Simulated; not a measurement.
Consider the following.

```
CELL_PARAMETERS angstrom
      0.00000     2.81660     2.77435
      2.81660     0.00000     2.77435
      2.81660     2.81660     0.00000
ATOMIC_POSITIONS crystal
  Ca 0.00000 0.00000 0.00000
  S  0.50000 0.50000 0.50000
```

No spin polarisation.

The values are results of PBEsol (PAW, no spin-orbit coupling), not measurements. Γ-centred 10×10×10 mesh, Fermi–Dirac width 0.05 eV.

Q: Predict the band gap, smallest direct gap, electron mass and stress.

A: 
* **Band gap**: 2.10 eV
* **Smallest direct gap**: 2.95 eV
* **Electron mass**: 1.4 mₑ along k, 0.29 mₑ across (at X)
* **Stress (xx, yy, zz, yz, xz, xy; compression positive)**: (0.35, 0.35, 2.28, 0.00, 0.00, 0.00) GPa

The cells carry an imposed strain or load. Effective masses come from finite differences of ±0.01 Å⁻¹. Along k means along the line from Γ to the band edge. No phonon test of stability was made. The cell was made from CaS in the rock salt structure (space group Fm-3m, No. 225) by this change: uniaxial strain ε_zz = −1.50 %.
